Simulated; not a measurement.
Start of a relaxation of zinc blende CdS, (110) cell, strained to GaSb (CdS held in this type, which need not be the stable form; held in plane at the lattice of GaSb) (the substrate's cell is 0.3 % off cubic on its mesh, so the two in-plane strains differ):

```yaml
crystal:
  lattice:
    - [4.39963, 0.00000, 0.00000]
    - [0.00000, 6.20110, 0.00000]
    - [0.00000, 0.00000, 4.06294]
  atoms:
    - { symbol: Cd, position: [0.00000, 0.00000, 0.00000] }
    - { symbol: S, position: [0.50000, 0.25000, 0.00000] }
    - { symbol: Cd, position: [0.50000, 0.50000, 0.50000] }
    - { symbol: S, position: [0.00000, 0.75000, 0.50000] }
```

Computed with PBE (plane waves to 420 eV, PAW). Spin–orbit coupling is left out. Its k-point mesh 7×5×8, Fermi–Dirac width 0.01 eV.

Held fixed: cell quantities a, b, angles; free forces relaxed under 0.01 eV/Å.

Q: What does it relax into, and how much energy is released?

A: The energy falls by 0.023 eV, and the end has space group Imm2, which the start had and the run cannot lower.

```yaml
crystal:
  lattice:
    - [4.39963, 0.00000, 0.00000]
    - [0.00000, 6.20110, 0.00000]
    - [0.00000, 0.00000, 4.02780]
  atoms:
    - { symbol: Cd, position: [0.00000, 0.00717, 0.00000] }
    - { symbol: S, position: [0.50000, 0.24283, 0.00000] }
    - { symbol: Cd, position: [0.50000, 0.50717, 0.50000] }
    - { symbol: S, position: [0.00000, 0.74283, 0.50000] }
```
